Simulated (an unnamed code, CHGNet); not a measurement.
## LaBr3 (P6₃/m, No. 176): properties by level of theory

| level (code) | equilibrium lattice constant a (Å) | c axis length (Å) |
|---|---|---|
| CHGNet-r²SCAN (CHGNet) | 8.107 | 4.500 |
| PBE-D3(BJ) (unnamed code) | 7.937 | 4.492 |
| PBE-D4 (unnamed code) | 7.948 | 4.497 |
| r²SCAN (unnamed code) | 8.073 | 4.514 |
| r²SCAN-D4 (unnamed code) | 7.998 | 4.521 |

The unnamed code's density-functional and Hartree–Fock values are scalar-relativistic unless marked +SOC, with PAW data made under PBE.

Computed values are for the static lattice.

The unnamed code is an electronic-structure program.
